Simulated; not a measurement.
Co: response to strain

The reference is Co in the hcp (Mg type) structure (space group P6_3/mmc, No. 194; a = 2.456 Å, c = 3.972 Å; ferromagnetic; relaxed with 0.1 eV smearing). Axes: x lies along a and z along c of the hexagonal cell.

Strains are applied to the cell and any free atomic positions relax.

The values are results of PBEsol, PAW, 420 eV (no SOC), not measurements.

Notes on the quantities. energy relative to the base: free energy F; pressure: mean of the normal stresses, compression positive.

```csv
variant,energy relative to the base,volume per atom,pressure,largest site moment
base,0 meV/atom,10.38 Å³,0.0 GPa,1.63 μB
isotropic strain −1.23 %,+11 meV/atom,10.00 Å³,9.8 GPa,1.59 μB
uniaxial strain ε_yy = −0.65 %,+0.6 meV/atom,10.31 Å³,1.6 GPa,1.62 μB
uniaxial strain ε_yy = +5.80 %,+39 meV/atom,10.98 Å³,-11.5 GPa,1.68 μB
tensor shear ε_yz = −0.37 %,+0.2 meV/atom,10.38 Å³,0.0 GPa,1.63 μB
tensor shear ε_yz = +3.81 %,+20 meV/atom,10.36 Å³,1.1 GPa,1.63 μB
```

The magnetic state is the one reached from the starting moments; the real material's order can differ, and small cells can't hold many antiferromagnetic ones. Stability against distortions was not tested. The base started in P-3m1 and relaxed to P6_3/mmc at this level.
